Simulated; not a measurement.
Reference: Re (double hcp, P6_3/mmc), PBEsol, rigid bands (plane waves, PAW, scalar-relativistic); axes and stresses refer to this cell.

```
Re
1.0
    2.75130     0.00000     0.00000
   -1.37565     2.38270     0.00000
    0.00000     0.00000     8.87838
Re
4
Direct
  0.00000   0.00000   0.00000
  0.00000   0.00000   0.50000
  0.33333   0.66667   0.25000
  0.66667   0.33333   0.75000
```

- Drude plasma energy: 6.7 eV
- root-mean-square Fermi velocity: 6.1 ×10⁵ m/s
- density of states at the Fermi level per atom: 0.69 states/eV

**Question.** Change: functional PBE, cell relaxed with it. What happens to Drude plasma energy, root-mean-square Fermi velocity, density of states at the Fermi level per atom?

**Answer.** Drude plasma energy moves little, to 6.6 eV; root-mean-square Fermi velocity goes to 5.9 ×10⁵ m/s, a move of 4 % that is no larger than the two runs' mesh errors together; density of states at the Fermi level per atom goes to 0.72 states/eV, a move of 5 % that is no larger than the two runs' mesh errors together.

**Question.** Change: functional r2SCAN on the same cell. What happens to Drude plasma energy, root-mean-square Fermi velocity, density of states at the Fermi level per atom?

**Answer.** Drude plasma energy moves little, to 6.8 eV; root-mean-square Fermi velocity moves little, to 6.2 ×10⁵ m/s; density of states at the Fermi level per atom moves little, to 0.67 states/eV.

Metals at this level; values at 300 K, both spins, means over directions. As a rough test of the mesh, the Fermi surface's area from every second k point differs by up to 8 %. Spin-orbit coupling is left out unless a row names it. 

This double-hcp stacking (four layers a cell) is not the form of Re stable at room temperature and pressure; that is ordinary hcp (two layers a cell), which has the same space group.
